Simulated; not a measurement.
Start of a relaxation of (Ru,Fe)S2 alloy cell Fe7RuS16 (pyrite start), prepared with a machine-learned potential:

```xyz
24
Lattice="5.4329 0.0003 5.4329 0.0000 5.4332 5.4332 -5.4332 0.0000 5.4332" Properties=species:S:1:pos:R:3 pbc="T T T"
Ru     0.0000     2.7166     2.7166
Fe    -0.0001     2.7167     8.1496
Fe    -2.7166     2.7166     5.4332
Fe     2.7164     2.7167     5.4330
Fe     2.7164     0.0002     2.7164
Fe    -2.7166     0.0000     2.7166
Fe     0.0000     0.0000     0.0000
Fe    -0.0001     0.0002     5.4330
S      2.0748     0.6418     4.7914
S     -3.3608     0.6442     4.7890
S      3.3605     4.7893    11.5102
S     -2.0751     4.7917    11.5078
S      0.6671     4.8820    12.9129
S      0.6367     4.7803     7.5177
S     -0.6369     0.6532     8.7815
S     -0.6674     0.5515     3.3863
S     -0.6321     2.0799     6.0860
S     -0.6700     2.0495    11.4175
S      0.6697     3.3840     4.8817
S      0.6318     3.3535    10.2131
S     -2.0637     3.3487     8.7864
S      3.2677     3.3866     8.8169
S     -3.2680     2.0469     7.4823
S      2.0634     2.0848     7.5128
```

Computed with r2SCAN (plane waves to 500 eV, PAW). Scalar-relativistic, without spin–orbit coupling; the runs are not spin-polarised. Its k-point mesh 4×4×4, Fermi–Dirac width 0.01 eV.

Held fixed: nothing of the cell; free forces relaxed under 0.03 eV/Å.

Q: What does it relax into, and how much energy is released?

A: The energy falls by 0.195 eV, and the end has space group R-3, which the start had and the run cannot lower.

```xyz
24
Lattice="5.4330 0.0071 5.4330 0.0000 5.4401 5.4401 -5.4401 0.0000 5.4401" Properties=species:S:1:pos:R:3 pbc="T T T"
Ru     0.0000     2.7201     2.7201
Fe    -0.0035     2.7236     8.1566
Fe    -2.7201     2.7201     5.4401
Fe     2.7165     2.7236     5.4366
Fe     2.7165     0.0035     2.7165
Fe    -2.7201     0.0000     2.7201
Fe     0.0000     0.0000     0.0000
Fe    -0.0035     0.0035     5.4366
S      2.0869     0.6332     4.8069
S     -3.3436     0.6236     4.8166
S      3.3365     4.8236    11.4967
S     -2.0939     4.8140    11.5063
S      0.6350     4.8727    12.9556
S      0.6211     4.8110     7.5334
S     -0.6282     0.6362     8.7799
S     -0.6420     0.5745     3.3577
S     -0.6268     2.0989     6.0692
S     -0.6447     2.0851    11.4477
S      0.6376     3.3621     4.8656
S      0.6197     3.3482    10.2440
S     -2.0909     3.3468     8.7813
S      3.2875     3.3648     8.7951
S     -3.2946     2.0824     7.5181
S      2.0839     2.1004     7.5320
```
